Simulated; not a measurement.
Si: element substitutions

Start from Si (space group P6_3/mmc, No. 194; a = 3.8320 Å, c = 6.3417 Å; a cell from a computed database, its experimental status unchecked).

Each row replaces one element on all its sites; cell and atoms are relaxed.

Method: r2SCAN (plane waves to 500 eV, PAW, without spin-orbit coupling), earlier PAW set.

```
variant     density         space group
-------  ----------  ------------------
base     2.31 g/cm³  P6_3/mmc (No. 194)
Si → Be           ?    P6/mmm (No. 191)
Si → Tl           ?    P6/mmm (No. 191)
Si → Te  3.86 g/cm³  P6_3/mmc (No. 194)
```

Complete the table.


- Si → Be, density: 1.26 g/cm³
- Si → Tl, density: 8.79 g/cm³

No phonon test of stability was made. As relaxed here, Be, Tl and Te are hypothetical phases, not in the database extracts checked. None of the three keeps the parent's fourfold network: Be and Tl relaxed to flat honeycomb layers stacked atom over atom, and Te to separate buckled layers with three neighbours per atom. This is not the structure that Si has at room temperature and ambient pressure.

The program is a code for electronic structure.
